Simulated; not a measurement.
# Cd(GaTe2)2: energy against strain

Cd(GaTe2)2 (I-4, 31.381 Å³/atom and stress up to 0.01 GPa in the relaxed cell, c along z) under a strain ε along a (axis x), the other axes held. PBEsol in a plane-wave DFT program (PAW, default set), 420 eV, 8×8×8 Γ-centred mesh, Fermi-Dirac smearing 0.05 eV; ions are relaxed, or left where forces stay under 0.02 eV/Å, within the symmetry of each cell.

Here s stands for strain and y for E less E0.

```csv
strain (%),E less E0 (meV/atom)
-1.50,0.98
-0.75,0.24
0.00,0.00
0.75,0.25
1.50,0.98
2.25,?
```

Task: Fit y against s with a parabola, and predict the withheld value at s = 2.25.

Result: Least squares gives y = 0.000 + 0.0013·s + 0.4356·s². Residuals (row less fit): 0.002, -0.004, 0.000, 0.004, -0.002; standard error 0.004 (degrees of freedom: 2). Twice the quadratic coefficient over the volume, 2 × 0.4356 meV × 10⁴ × 0.1602 / 31.381 Å³, is the elastic constant C11 = 44.5 ± 0.2 GPa (± standard error of the fit, which holds the terms cut off). At the withheld row, y = 0.000 + 0.0013 × 2.25 + 0.4356 × 2.25² = 2.208 meV/atom. The calculation gives 2.15 meV/atom, 0.058 meV/atom below the prediction (2.7 % of the range of y in the table). The row lies outside the fitted rows, so this is an extrapolation. The scatter of the fitted rows lies at the last printed digit.

A polynomial of degree 3 through the 7 other runs of the series gives 2.15 there, so most of the miss is curvature that the fit leaves out. The start is a measured cell from the literature; how it stands against other phases or cation orders wasn't checked. Spin-orbit coupling is left out, which can shift these values for the heavy elements here. Rows are the converged runs of the series near zero and its far end; series whose fitted rows scatter by over a few per cent of the range, as at a crossing or softening among them, aren't shown in this form, nor equations of state whose B0' disagrees with the runs' pressures. Most that stay on the fit to the last digits aren't either.
